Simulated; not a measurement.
Defect: Mg vacancy in MgF2 (Pnnm), charge state -2. Method: PBE, PAW (plane waves to 420 eV).

Cell of 72 host sites held at the relaxed PBE lattice; the Γ point alone; Fermi-Dirac width 0.01 eV, spin-restricted; finite-size errors left in. No zero-point or tunnelling terms. The charge state is imposed; whether it is stable for some Fermi level was not computed. Forms of the defect that were not tried may lie lower.

Barriers: single points on a 2×2×2 k-point mesh shifted by half a step at the bands' geometries.

Relaxed starting cell (atoms counted from 1):

```xyz
71
Lattice="9.3918 0.0000 0.0000 0.0000 9.4009 0.0000 0.0000 0.0000 9.2787" Properties=species:S:1:pos:R:3 pbc="T T T"
Mg     2.3460     2.3429     4.5662
Mg     2.3462     2.3430     7.8174
Mg     2.3462     7.0435     1.5525
Mg     2.3462     7.0435     4.6480
Mg     2.3462     7.0434     7.7357
Mg     7.0422     2.3431     1.5525
Mg     7.0422     2.3430     4.6480
Mg     7.0421     2.3430     7.7357
Mg     7.0420     7.0434     1.5525
Mg     7.0420     7.0434     4.6432
Mg     7.0421     7.0435     7.7405
Mg     0.0056     0.0003     0.0042
Mg     0.0055     0.0002     3.1010
Mg     0.0165     0.0113     6.1919
Mg     0.0419     4.6498     0.0302
Mg     0.0419     4.6498     3.0748
Mg     0.0005     4.6910     6.1919
Mg     4.6504     0.0364     0.0302
Mg     4.6505     0.0363     3.0748
Mg     4.6920    -0.0049     6.1918
Mg     4.6868     4.6857     0.0040
Mg     4.6867     4.6856     3.1008
Mg     4.6757     4.6745     6.1918
F      3.8475     0.8364     1.5525
F      3.7923     0.8933     4.6703
F      3.7924     0.8932     7.7133
F      3.8076     5.6648     1.5524
F      3.8251     5.6956     4.6786
F      3.8250     5.6956     7.7051
F      8.4176     0.8785     1.5525
F      8.3862     0.8607     4.6788
F      8.3862     0.8607     7.7050
F      8.4355     5.6470     1.5525
F      8.4671     5.6156     4.6406
F      8.4671     5.6156     7.7431
F      0.8446     3.8493     1.5525
F      0.8999     3.7926     4.6704
F      0.9000     3.7927     7.7134
F      0.8847     8.4221     1.5525
F      0.8672     8.3911     4.6787
F      0.8672     8.3911     7.7051
F      5.6667     3.8076     1.5525
F      5.6980     3.8253     4.6787
F      5.6980     3.8253     7.7048
F      5.6487     8.4400     1.5525
F      5.6171     8.4714     4.6406
F      5.6172     8.4715     7.7431
F      1.3225     1.3211    -0.2240
F      1.3224     1.3210     3.3288
F      1.4228     1.4206     6.1918
F      1.4311     6.1312    -0.0078
F      1.4311     6.1312     3.1128
F      1.4438     6.1014     6.1919
F      6.1287     1.4289    -0.0077
F      6.1288     1.4289     3.1127
F      6.0989     1.4417     6.1918
F      6.1218     6.1241    -0.0019
F      6.1218     6.1240     3.1068
F      6.1295     6.1317     6.1919
F      3.3701     3.3646    -0.2239
F      3.3698     3.3647     3.3289
F      3.2695     3.2653     6.1918
F      3.2613     7.9558    -0.0079
F      3.2612     7.9558     3.1129
F      3.2487     7.9854     6.1919
F      7.9555     3.2572    -0.0078
F      7.9555     3.2572     3.1127
F      7.9853     3.2444     6.1919
F      7.9624     7.9630    -0.0018
F      7.9623     7.9629     3.1068
F      7.9546     7.9552     6.1918
```
Cell charge -2.

End state 1 differs by these moves (Å; atoms that move under 0.08 Å are left out):

```json
[
 {"atom": "1", "element": "Mg", "Δx": "0.00", "Δy": "0.00", "Δz": "0.16"},
 {"atom": "2", "element": "Mg", "Δx": "0.00", "Δy": "0.00", "Δz": "2.94"},
 {"atom": "24", "element": "F", "Δx": "-0.06", "Δy": "0.06", "Δz": "0.03"},
 {"atom": "26", "element": "F", "Δx": "0.06", "Δy": "-0.06", "Δz": "0.03"},
 {"atom": "36", "element": "F", "Δx": "0.06", "Δy": "-0.06", "Δz": "0.03"},
 {"atom": "38", "element": "F", "Δx": "-0.06", "Δy": "0.06", "Δz": "0.03"},
 {"atom": "48", "element": "F", "Δx": "0.00", "Δy": "0.00", "Δz": "0.46"},
 {"atom": "49", "element": "F", "Δx": "0.10", "Δy": "0.10", "Δz": "-0.23"},
 {"atom": "50", "element": "F", "Δx": "-0.10", "Δy": "-0.10", "Δz": "-0.23"},
 {"atom": "60", "element": "F", "Δx": "0.00", "Δy": "0.00", "Δz": "0.46"},
 {"atom": "61", "element": "F", "Δx": "-0.10", "Δy": "-0.10", "Δz": "-0.23"},
 {"atom": "62", "element": "F", "Δx": "0.10", "Δy": "0.10", "Δz": "-0.23"}
]
```

### Question
Estimate the forward and backward barriers to end state 1 that PBE, PAW returns for this input.

### Answer
forward 1.22 eV, backward 1.22 eV; at the saddle point atom 2 has neighbours 2 F at 1.80, F at 1.93, F at 2.17 Å. The program found a first-order saddle point.

End state 2 differs by these moves (Å; atoms that move under 0.08 Å are left out):

| atom | element | Δx | Δy | Δz |
|---|---|---|---|---|
| 2 | Mg | 0.04 | 0.04 | -0.06 |
| 21 | Mg | -2.30 | -2.30 | 1.52 |
| 22 | Mg | 0.01 | 0.01 | -0.08 |
| 23 | Mg | 0.02 | 0.02 | 0.08 |
| 24 | F | -0.07 | 0.07 | 0.01 |
| 27 | F | -0.14 | 0.05 | 0.23 |
| 28 | F | -0.06 | -0.08 | -0.04 |
| 29 | F | -0.16 | 0.02 | -0.20 |
| 31 | F | 0.09 | 0.04 | -0.04 |
| 32 | F | 0.08 | 0.05 | 0.02 |
| 36 | F | 0.06 | -0.07 | 0.01 |
| 40 | F | 0.04 | 0.09 | -0.04 |
| 41 | F | 0.05 | 0.08 | 0.02 |
| 42 | F | 0.05 | -0.14 | 0.23 |
| 43 | F | -0.08 | -0.06 | -0.04 |
| 44 | F | 0.02 | -0.16 | -0.20 |
| 48 | F | 0.07 | 0.07 | 0.23 |
| 49 | F | 0.10 | 0.10 | -0.24 |
| 52 | F | -0.09 | 0.04 | 0.02 |
| 53 | F | -0.10 | 0.07 | -0.04 |
| 55 | F | 0.04 | -0.09 | 0.02 |
| 56 | F | 0.07 | -0.10 | -0.04 |
| 57 | F | 0.07 | 0.07 | 0.01 |
| 60 | F | -0.18 | -0.18 | 0.23 |
| 61 | F | -0.12 | -0.12 | -0.21 |
| 64 | F | -0.05 | 0.09 | 0.02 |
| 67 | F | 0.09 | -0.05 | 0.02 |

### Question
What forward and backward barriers to end state 2 does PBE, PAW give?

### Answer
forward 1.43 eV, backward 1.43 eV; at the saddle point atom 21 has neighbours F at 1.76, 2 F at 1.90 Å. The program found a first-order saddle point.
